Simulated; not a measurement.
**MoS2: response to strain**

The reference is MoS2 in the 3R-MoS2 type structure (space group R3m, No. 160; layered, stacked along the Cartesian z axis).

```
CELL_PARAMETERS angstrom
      1.57661     0.91026     5.99789
     -1.57661     0.91026     5.99789
      0.00000    -1.82051     5.99789
ATOMIC_POSITIONS crystal
  Mo 0.00002 0.00002 0.00002
  S  0.75353 0.75353 0.75353
  S  0.57975 0.57975 0.57975
```

Cartesian axes are those of the cell as printed.

Strains are applied to the cell and any free atomic positions relax; under biaxial strain the out-of-plane vector relaxes too.

Calculations: PBE-D3(BJ) (PAW; 420 eV plane waves; no spin-orbit coupling), earlier PAW set.

Candidates:
(a) uniaxial strain ε_zz = −0.23 %
(b) biaxial strain −3.27 %, plane normal [001], relaxed out of plane
(c) biaxial strain −3.39 %, plane normal [001], relaxed out of plane

Notes on the quantities. energy relative to the base: free energy F.

**Question.** Order them by energy relative to the base, lowest first.

**Answer.** (a) uniaxial strain ε_zz = −0.23 % (0.0 meV/atom), (b) biaxial strain −3.27 %, plane normal [001], relaxed out of plane (+35 meV/atom), (c) biaxial strain −3.39 %, plane normal [001], relaxed out of plane (+37 meV/atom)

Whether these cells are dynamically stable was not tested.
